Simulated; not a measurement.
How far to go with the plane-wave cutoff: LaC2 (Imm2, 3 atoms in the cell)

```
CELL_PARAMETERS angstrom
     -2.00510     2.44235     2.72873
      2.00510    -2.44235     2.72873
      2.00510     2.44235    -2.72873
ATOMIC_POSITIONS crystal
  La 0.00916 0.00916 0.00000
  C  0.63322 0.50000 0.13322
  C  0.36678 0.50000 0.86678
```

Method: PBEsol, default PAW files made with PBE (plane waves).

Base settings: basis.ecutwfc = 420 eV; kpoints.mp_grid.grid = 9 9 9; hamiltonian.xc = pbesol; hamiltonian.pseudopotentials = {kind: paw} (the program's default PAW files); scf.occupations.method = gaussian; scf.occupations.width = 0.1 eV.

The second cell is the first with its lattice scaled by 0.98.

The mesh stays at the base's, so the ladder's end is converged at best in this setting alone.

The first pressure column holds the program's estimate of the finite-basis (Pulay) stress, which hides part of the cutoff error; the other is without it.

Only quantities that move along the ladder and can be compared are tabulated.

The count of work is k-points × plane waves × bands × iterations; it is no time. 

The starting cell comes from a database of computed structures (which also holds hypothetical and non-ambient phases and stackings), without a prior relaxation at this level. Its lattice was rescaled by up to half a per cent. One atom was moved a little off its site on purpose. In the base run, with a pressure of about -4 GPa the cell is away from its equilibrium volume at this level.

Steps (basis.ecutwfc): 145 eV; 170 eV; 190 eV; 210 eV; 230 eV; 250 eV; 295 eV; 335 eV; 380 eV; 420 eV; 460 eV; 505 eV; 565 eV; 630 eV; 735 eV; 840 eV; 1010 eV.

### Question
What is the coarsest basis.ecutwfc that holds the pressure without the Pulay estimate within 0.2 GPa of the last step, with all finer ones?

### Answer
420 eV, at 0.23 of the last step's count of work; the step before is off by 0.62 GPa.

### Question
What is the coarsest basis.ecutwfc that holds the free energy within 5 meV/atom of the last step, with all finer ones?

### Answer
420 eV, at 0.23 of the last step's count of work; the step before is off by 8.8 meV/atom.

### Question
What is the coarsest basis.ecutwfc that holds the energy of the compressed cell less the first within 1 meV/atom of the last step, with all finer ones?

### Answer
380 eV, at 0.20 of the last step's count of work; the step before is off by 1.2 meV/atom.

| basis.ecutwfc | free energy less the last step's (meV/atom) | energy of the compressed cell less the first (meV/atom) | pressure (GPa) | pressure without the Pulay estimate (GPa) | largest difference of a force vector from the last step's (eV/Å) | count of work / last |
|---|---|---|---|---|---|---|
| 145 eV | 3662.62 | 5.23 | -2.58 | -49.35 | 0.287 | 0.061 |
| 170 eV | 2456.94 | 16.94 | -0.31 | -44.45 | 0.295 | 0.084 |
| 190 eV | 1672.58 | 26.80 | 0.55 | -38.92 | 0.529 | 0.081 |
| 210 eV | 1080.91 | 17.44 | -0.93 | -31.78 | 0.707 | 0.093 |
| 230 eV | 675.11 | 11.19 | -1.83 | -24.57 | 0.802 | 0.10 |
| 250 eV | 407.96 | 5.26 | -2.70 | -18.47 | 0.705 | 0.13 |
| 295 eV | 121.55 | -2.38 | -3.80 | -9.81 | 0.336 | 0.16 |
| 335 eV | 37.31 | -3.20 | -3.91 | -6.26 | 0.115 | 0.19 |
| 380 eV | 8.84 | -4.19 | -4.07 | -4.71 | 0.026 | 0.20 |
| 420 eV | 2.55 | -4.32 | -4.08 | -4.27 | 0.007 | 0.23 |
| 460 eV | 0.96 | -4.32 | -4.08 | -4.13 | 0.003 | 0.26 |
| 505 eV | 0.64 | -4.33 | -4.09 | -4.09 | 0.002 | 0.31 |
| 565 eV | 0.51 | -4.34 | -4.09 | -4.10 | 0.001 | 0.42 |
| 630 eV | 0.29 | -4.35 | -4.09 | -4.10 | 0.001 | 0.49 |
| 735 eV | 0.07 | -4.36 | -4.09 | -4.09 | 0.000 | 0.62 |
| 840 eV | 0.04 | -4.36 | -4.09 | -4.09 | 0.000 | 0.75 |
| 1010 eV | 0.00 | -4.36 | -4.09 | -4.09 | 0.000 | 1.0 |

The energy difference between the two cells stays within 1 meV/atom of the last step's from 380 eV on, the total only from 460 eV on: much of the error is common to both cells and cancels.

At the lowest cutoff the pressure without the Pulay estimate lies 45.3 GPa under the last step's, the usual sign of Pulay stress in an incomplete plane-wave basis.

Keys are those of the program.
